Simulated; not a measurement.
## Pd, response to strain

Consider Pd in the fcc (Cu type) structure (space group Fm-3m, No. 225; a = 3.9453 Å; relaxed with 0.1 eV smearing). Axes: x, y, z lie along the cube axes.

Strains are applied to the cell and any free atomic positions relax; under biaxial strain the out-of-plane vector relaxes too.

Level of theory: PBE, no spin-orbit coupling, earlier PAW set.

Candidates:
(a) tensor shear ε_yz = −0.94 %
(b) uniaxial strain ε_xx = −2.45 %
(c) uniaxial strain ε_xx = −0.25 %
(d) biaxial strain +4.55 %, plane normal [001], relaxed out of plane
(e) uniaxial strain ε_yy = +2.94 %

Notes on the quantities. energy relative to the base: free energy F.

Task: Order them by energy relative to the base, lowest first.

Result: (c) uniaxial strain ε_xx = −0.25 % (+0.1 meV/atom), (a) tensor shear ε_yz = −0.94 % (+1.2 meV/atom), (b) uniaxial strain ε_xx = −2.45 % (+6.1 meV/atom), (e) uniaxial strain ε_yy = +2.94 % (+7.9 meV/atom), (d) biaxial strain +4.55 %, plane normal [001], relaxed out of plane (+19 meV/atom)

No phonon test of stability was made. The final runs are not spin-polarised. Pd lies near a magnetic instability that expansion can trigger; it was not tested.
